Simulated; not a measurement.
Cell and atoms of amorphous titania (Ti₂₀O₄₀): The frame is taken from the quench, at a set temperature of 300 K (mean kinetic temperature of the stretch 341 K), run with the CHGNet potential and a short-range wall. O atoms were pushed apart under 1.9 Å during the dynamics, to hinder bonds among them. The volume is set by the preparation, not predicted. It is a model cell: composition and starting density were chosen by hand, and all elements were melted together. The stretch lasted under a few ps.

```xyz
60
Lattice="9.2356 0.0000 0.0000 0.0000 9.2356 0.0000 0.0000 0.0000 9.2356" Properties=species:S:1:pos:R:3 pbc="T T T"
Ti     3.9154     4.5033     0.7492
Ti     6.9720     7.4137     6.1261
Ti     3.3617     1.3190     4.0184
Ti     7.2348     1.0722     7.6411
Ti     6.2672     3.7547     3.8598
Ti     0.7866     5.1697     5.7730
Ti     9.1159     0.4475     4.1596
Ti     2.4315     0.7273     0.5186
Ti     2.7425     6.4266     7.9975
Ti     7.3659     7.6321     2.8386
Ti     6.8950     4.5841     7.0145
Ti     9.1939     7.4197     9.0297
Ti     1.1840     3.7389     2.7662
Ti     0.7958     1.9555     7.2479
Ti     8.3932     2.1531     1.4016
Ti     4.1580     7.4927     2.0163
Ti     5.3028     1.3744     1.4314
Ti     4.1359     0.2470     7.2892
Ti     4.2672     6.3324     5.1304
Ti     7.2393     4.8964     1.4236
O      3.5442     0.2210     2.1206
O      5.8509     7.4776     4.6339
O      2.4795     5.9484     5.9938
O      3.4736     6.9367     3.6496
O      0.8941     6.0101     8.1802
O      5.7987     6.1042     6.7150
O      8.9325     3.9710     1.4455
O      3.7941     1.2949     5.8225
O      7.2359     5.3298     3.2305
O      8.8159     1.9616     8.5928
O      6.6312     3.2348     1.7290
O      5.2552     5.5409     1.5515
O      8.2433     5.7843     6.2120
O      8.8603     2.1850     3.2707
O      1.3146     1.9582     1.2674
O      3.7631     4.9703     8.2249
O      3.3301     7.1905     0.4056
O      3.5607     7.7540     6.9899
O      7.3516     4.8576     8.6684
O      4.2342     2.6233     0.7294
O      1.6878     0.3366     4.1293
O      1.1726     3.5382     6.5107
O      4.8248     4.7308     4.4953
O      8.0367     8.2967     7.9436
O      5.1278     2.0068     3.4241
O      2.3990     1.1894     7.8890
O      4.4630     0.3810     9.0840
O      0.6434     5.0361     3.9987
O      8.1957     0.0476     2.4772
O      8.7953     1.0446     6.2105
O      5.8087     8.2534     2.0288
O      2.3717     4.6798     1.6487
O      6.9059     1.1433     0.4492
O      7.2216     3.4570     5.3028
O      6.3932     2.5904     7.4565
O      1.2640     8.5657     0.2588
O      2.4944     2.8625     3.7611
O      8.3380     6.7547     1.4208
O      5.9508     8.9784     6.8971
O      8.1879     8.1042     4.7285
```

These are PBE, scalar-relativistic without spin-orbit coupling (plane waves to 420 eV, PAW) values and carry that method's errors. Sampling: the zone centre alone; Fermi-Dirac width 0.02 eV; no spin polarisation.

### Question
What static pressure (without the ions' kinetic part) does the frame have on this sampling and cutoff?

### Answer
-2.70 GPa

### Question
Give the forces on the atoms.

### Answer

| atom | Fx | Fy | Fz |
|---|---|---|---|
| Ti1 | 0.45 | -0.52 | 0.53 |
| Ti2 | 0.23 | 0.98 | 0.05 |
| Ti3 | 0.20 | 0.58 | 0.63 |
| Ti4 | -0.04 | 0.30 | 0.72 |
| Ti5 | -0.38 | -0.43 | 0.84 |
| Ti6 | 0.56 | 0.17 | 0.51 |
| Ti7 | 1.01 | 0.99 | 0.42 |
| Ti8 | -0.34 | 0.59 | 0.81 |
| Ti9 | -0.28 | 0.05 | 0.00 |
| Ti10 | 0.27 | 0.71 | 0.75 |
| Ti11 | -0.10 | -0.51 | -0.81 |
| Ti12 | -0.87 | -0.65 | 0.06 |
| Ti13 | 0.72 | 0.13 | -0.04 |
| Ti14 | -0.04 | -0.53 | 0.07 |
| Ti15 | 0.41 | -0.83 | -0.40 |
| Ti16 | -0.54 | -0.21 | -0.61 |
| Ti17 | -0.32 | -0.18 | 0.08 |
| Ti18 | 0.17 | -0.73 | -0.66 |
| Ti19 | 0.20 | -0.42 | 0.27 |
| Ti20 | 0.65 | 1.76 | -0.87 |
| O21 | 0.16 | 0.20 | 0.69 |
| O22 | -0.20 | -0.42 | -0.01 |
| O23 | -0.61 | -0.72 | -0.29 |
| O24 | -0.07 | 0.52 | -1.25 |
| O25 | 0.29 | 1.46 | 0.16 |
| O26 | -0.34 | -0.87 | 0.23 |
| O27 | 0.41 | -0.37 | -0.11 |
| O28 | -0.03 | -0.08 | -1.75 |
| O29 | -0.43 | 0.32 | -0.06 |
| O30 | 0.66 | 0.34 | -0.16 |
| O31 | -0.26 | -1.82 | 1.01 |
| O32 | -0.75 | -0.06 | -0.59 |
| O33 | -0.23 | 0.09 | 0.29 |
| O34 | 0.50 | 0.53 | 0.11 |
| O35 | 0.28 | -0.42 | 0.12 |
| O36 | -0.03 | -0.65 | 0.23 |
| O37 | 0.23 | -0.81 | 0.97 |
| O38 | 0.50 | 1.31 | -0.35 |
| O39 | -0.25 | 0.18 | 0.61 |
| O40 | -0.58 | 1.41 | 0.28 |
| O41 | -1.57 | -0.38 | 0.21 |
| O42 | -0.59 | 0.37 | -0.18 |
| O43 | 0.12 | 0.07 | 0.26 |
| O44 | 0.89 | -1.21 | 0.06 |
| O45 | 0.32 | -0.54 | -1.08 |
| O46 | -0.83 | 0.02 | 0.22 |
| O47 | -0.15 | 0.20 | 0.51 |
| O48 | 0.51 | -0.70 | -0.33 |
| O49 | 0.18 | -1.19 | 0.41 |
| O50 | 0.20 | 0.27 | -0.71 |
| O51 | 0.98 | -0.05 | 0.14 |
| O52 | -0.10 | -0.20 | 0.17 |
| O53 | -0.17 | -0.07 | 0.55 |
| O54 | -0.66 | 0.68 | -0.54 |
| O55 | 0.04 | 0.05 | -0.29 |
| O56 | -0.61 | 0.19 | -0.03 |
| O57 | -0.41 | 0.09 | -0.24 |
| O58 | -0.70 | 0.46 | -0.31 |
| O59 | 0.80 | 0.79 | -0.32 |
| O60 | 0.55 | -0.21 | -0.97 |
(forces in eV/Å)
